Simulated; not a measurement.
Consider this model of liquid or glassy (it is in mid-quench) Si₃₀N₄₀. The frame is taken from the quench, at a set temperature of 1485 K (the ramp that ends there ran at a mean of 2110 K), run with the CHGNet potential and a short-range wall. N atoms were pushed apart under 1.9 Å during the dynamics, to hinder bonds among them. The volume is set by the preparation, not predicted. It is a model cell: composition and starting density were chosen by hand, and all elements were melted together. The stretch lasted under a few ps.

```
CELL_PARAMETERS angstrom
      9.49413     0.00000     0.00000
      0.00000     9.49413     0.00000
      0.00000     0.00000     9.49413
ATOMIC_POSITIONS crystal
  Si 0.43399 0.75879 0.35763
  Si 0.41648 0.40223 0.74521
  Si 0.43236 0.90842 0.07925
  Si 0.15464 0.33805 0.53550
  Si 0.87184 0.89383 0.62164
  Si 0.69333 0.14183 0.71320
  Si 0.90170 0.54341 0.51097
  Si 0.69298 0.88432 0.87939
  Si 0.05156 0.37240 0.26728
  Si 0.72410 0.65587 0.27504
  Si 0.98375 0.10662 0.73454
  Si 0.00084 0.78012 0.33506
  Si 0.79365 0.51244 0.08027
  Si 0.23347 0.74282 0.08785
  Si 0.58399 0.62900 0.96711
  Si 0.83434 0.21414 0.19367
  Si 0.85103 0.59213 0.79498
  Si 0.29035 0.63892 0.84551
  Si 0.95463 0.76948 0.06166
  Si 0.21146 0.61019 0.52829
  Si 0.49185 0.04348 0.67996
  Si 0.46502 0.16607 0.16625
  Si 0.12771 0.16476 0.06931
  Si 0.92083 0.10852 0.42413
  Si 0.18774 0.84950 0.76548
  Si 0.84914 0.07893 0.99112
  Si 0.62797 0.00673 0.37386
  Si 0.21520 0.18836 0.79056
  Si 0.63849 0.30819 0.93509
  Si 0.30921 0.38581 0.02375
  N  0.33441 0.07603 0.07831
  N  0.30757 0.41412 0.59668
  N  0.47891 0.34030 0.07245
  N  0.71066 0.47617 0.92333
  N  0.05229 0.92446 0.68854
  N  0.58885 0.79890 0.99297
  N  0.29957 0.04038 0.71311
  N  0.09767 0.80186 0.17207
  N  0.78372 0.76183 0.74661
  N  0.75503 0.14137 0.33663
  N  0.04252 0.67819 0.46816
  N  0.99021 0.10679 0.17176
  N  0.59260 0.01888 0.82165
  N  0.91321 0.46782 0.66659
  N  0.90275 0.38166 0.17273
  N  0.12941 0.48257 0.38621
  N  0.86061 0.09700 0.58827
  N  0.87091 0.73015 0.21669
  N  0.02656 0.25533 0.40823
  N  0.90201 0.63908 0.96198
  N  0.27046 0.80176 0.91499
  N  0.76025 0.56727 0.41643
  N  0.10382 0.22250 0.67103
  N  0.72517 0.19160 0.05115
  N  0.59187 0.30510 0.75674
  N  0.56733 0.11363 0.53936
  N  0.84627 0.15160 0.82910
  N  0.24085 0.55735 0.98726
  N  0.92350 0.91000 0.43267
  N  0.18939 0.31799 0.13548
  N  0.38490 0.76006 0.17331
  N  0.46492 0.58432 0.81798
  N  0.63701 0.58106 0.15140
  N  0.53497 0.01571 0.20591
  N  0.10151 0.12910 0.89296
  N  0.20135 0.67131 0.70091
  N  0.33751 0.69429 0.46496
  N  0.62686 0.82147 0.33897
  N  0.34084 0.31479 0.86323
  N  0.85613 0.91114 0.99388
```

Method: PBE (plane waves to 420 eV, PAW). Sampling: the zone centre alone; Fermi-Dirac width 0.1 eV; no spin polarisation.

Problem. What static pressure (without the ions' kinetic part) does the frame have on this sampling and cutoff?

Solution. 5.69 GPa

Problem. Give the DFT forces beside those of the CHGNet potential, and the mean absolute difference of the components.

Solution. 
```tsv
atom	Fx	Fy	Fz	Fx CHGNet	Fy CHGNet	Fz CHGNet
Si1	5.21	2.39	-5.35	4.65	2.39	-5.07
Si2	4.02	2.88	-3.82	3.83	2.54	-3.34
Si3	1.97	1.75	0.90	1.74	0.88	0.68
Si4	-2.11	-1.21	-1.05	-1.87	-0.95	-0.33
Si5	3.73	-1.45	-1.98	2.35	-0.39	-1.15
Si6	4.31	4.21	-1.94	1.07	2.06	-1.47
Si7	0.44	1.97	-1.83	0.44	1.21	-0.96
Si8	3.10	-3.48	0.14	2.54	-1.90	0.36
Si9	3.32	-0.27	0.79	2.66	-0.10	0.63
Si10	-0.74	4.72	5.11	-0.42	3.90	3.58
Si11	2.79	-0.48	-1.36	2.30	-0.69	-1.26
Si12	-1.46	0.70	-1.10	-1.37	1.25	-2.13
Si13	3.52	0.14	0.15	1.90	0.38	0.05
Si14	0.76	-4.22	-1.83	1.30	-3.15	-2.18
Si15	-1.53	-4.19	-0.12	-1.02	-3.66	-0.33
Si16	-0.44	0.29	1.09	-0.62	-0.47	0.37
Si17	0.21	-1.80	-1.40	0.07	-1.74	-0.78
Si18	2.96	-1.87	-0.72	2.46	-0.97	-1.08
Si19	-3.05	2.14	1.87	-1.85	2.12	1.31
Si20	-3.41	-2.64	0.11	-1.97	-1.89	0.92
Si21	-9.69	-1.20	-0.07	-5.91	-0.74	0.17
Si22	-2.07	3.76	-3.25	-1.44	3.49	-2.12
Si23	2.09	-3.00	-0.81	1.97	-2.57	-0.41
Si24	-1.05	-1.99	-2.00	-0.99	-1.81	-1.63
Si25	0.88	2.55	-3.04	1.23	1.86	-2.25
Si26	2.81	1.63	0.37	1.55	1.66	0.88
Si27	0.34	0.50	-2.26	0.22	0.85	-1.14
Si28	8.11	0.26	-0.24	7.43	0.56	-0.54
Si29	-2.34	1.10	1.55	-1.72	0.45	0.63
Si30	-0.25	2.33	0.28	-0.04	2.13	0.17
N31	-2.73	-0.81	-0.88	-2.71	-1.05	-0.90
N32	-0.16	1.23	-0.52	-0.51	0.94	-0.64
N33	2.48	-2.51	1.37	2.65	-2.08	1.23
N34	0.64	1.10	-0.89	0.60	1.32	-0.43
N35	-4.54	1.46	0.93	-3.90	0.83	0.77
N36	-1.67	2.96	-0.59	-1.63	2.76	-0.31
N37	4.23	-2.05	-0.30	3.36	-1.99	0.27
N38	0.09	0.92	-0.18	-0.47	0.52	0.61
N39	-0.82	2.84	-1.33	-0.46	2.19	-1.46
N40	1.31	-0.50	0.07	0.96	-0.43	0.23
N41	-0.95	-0.98	2.87	0.21	-2.05	2.50
N42	-2.48	0.51	-2.20	-1.92	0.51	-2.32
N43	1.51	-0.02	-1.06	1.29	0.30	-0.96
N44	-0.53	2.27	2.66	-0.39	2.22	2.13
N45	-2.80	2.06	-1.42	-1.97	2.03	-0.91
N46	1.92	-1.58	2.02	1.04	-1.24	1.61
N47	-2.84	-0.93	4.76	-1.97	-0.86	3.97
N48	0.17	-0.81	-0.19	0.26	-0.72	0.13
N49	0.76	-1.04	0.33	0.93	-0.31	0.13
N50	0.28	-3.21	0.09	0.60	-3.04	0.14
N51	0.04	3.05	2.72	-0.03	2.62	1.90
N52	0.51	-1.61	1.62	0.17	-1.15	0.99
N53	-1.21	3.89	-5.06	-1.25	3.80	-5.06
N54	-1.64	0.98	0.28	-0.93	0.98	0.23
N55	0.07	-2.42	-0.44	-0.26	-1.50	-0.01
N56	0.95	-2.54	-0.40	1.61	-1.75	-0.85
N57	-2.59	0.09	0.39	-2.42	0.26	0.34
N58	-0.63	-0.92	4.45	-0.90	-1.06	3.95
N59	-0.06	2.45	0.20	0.20	2.06	0.40
N60	-1.67	-0.02	1.48	-1.78	0.05	1.30
N61	0.41	0.64	2.18	0.04	0.61	2.10
N62	0.40	-1.21	0.62	0.52	-1.10	0.34
N63	-0.83	-1.97	-3.46	-0.67	-1.92	-2.91
N64	2.43	-0.75	2.93	1.74	-0.94	1.74
N65	-3.20	-2.04	6.55	-3.24	-1.69	6.23
N66	-0.97	1.61	0.02	-0.99	1.06	-0.63
N67	1.49	0.93	0.65	0.15	-0.11	1.10
N68	-2.78	-1.57	2.11	-2.46	-1.23	2.00
N69	-5.62	-3.76	1.05	-5.17	-3.70	0.84
N70	-1.41	-1.30	-1.63	-0.77	-1.88	-1.39
```
(forces in eV/Å)
Mean absolute difference 0.464 eV/Å against an r.m.s. DFT component of 2.34 eV/Å.
